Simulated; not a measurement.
Take ZnTe in the zinc blende structure (space group F-43m, No. 216; a = 6.1134 Å) as the base.

Levels (PAW): r2SCAN (500 eV, without spin-orbit coupling); HSE06 (420 eV, no SOC).

Its gap is 1.79 eV with r2SCAN and 2.24 eV with HSE06.

One thing is altered: a fraction x = 0.333 of the Zn sites is given to Cd, ordered in a cell of 6 atoms (starting symmetry P3m1) and fully relaxed.

With r2SCAN the gap becomes 1.34 eV.

Q: If the HSE06 correction stayed the same, what would the HSE06 gap be, and what does the HSE06 run give?

A: A rigid correction of +0.45 eV gives 1.79 eV. The HSE06 run gives 1.76 eV, so the two effects roughly add.

Single points use the geometry relaxed with r2SCAN. Each cell is one ordered arrangement of few atoms, which overstates ordering effects compared with a random alloy. Spin-orbit coupling, missing from the scalar runs, can matter with Te. No phonon test of stability was made.
